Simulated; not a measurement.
Adsorption energy and surface dipole of Cl on the 1x1 (0001) surface of Ti2AlC (cut with top plane Al), one in a 1x1 cell, started at the site 'hollow Al-Al-Al over C at depth 3.4 Å', worked from the runs' numbers; total energies count from the potentials' own zero.

Computed with PBE (plane waves to 420 eV, PAW).

Set-up: 10 atoms, 13.7 Å thick at the start under the adsorbate; mesh 10x10x1; 0.1 eV smearing; dipole correction on; 4 atoms held, the rest relaxed; start symmetry kept, larger cells not searched; no spin, no spin-orbit, no U, no dispersion correction. At the end it is bonded to Al. In PBE it is, or lies within 0.03 eV of, the lowest of the starts that converged.

| quantity | value |
|---|---|
| slab with the adsorbate | -13198.931 eV |
| clean slab, same cell and mesh | -12117.615 eV |
| reference, ½ Cl2(g) | -1079.444 eV |
| area of the cell | 8.14 Å² |
| change of the step from the bottom to the top vacuum level | 0.437 eV |

**Question.** What is the adsorption energy against this reference?

**Answer.** E(slab + adsorbate) − E(slab) − E(reference) = -1.87 eV, so in this state the adsorbate is more stable than in the reference, at a coverage of 12.28 a nm².

**Question.** What dipole does adsorption add to the slab along the outward normal (Helmholtz relation, ε₀ = 0.005526 e/(V·Å))?

**Answer.** p = −ε₀·A·ΔV = -0.020 e·Å = -0.09 D; its negative end points to the vacuum, which raises the vacuum level.
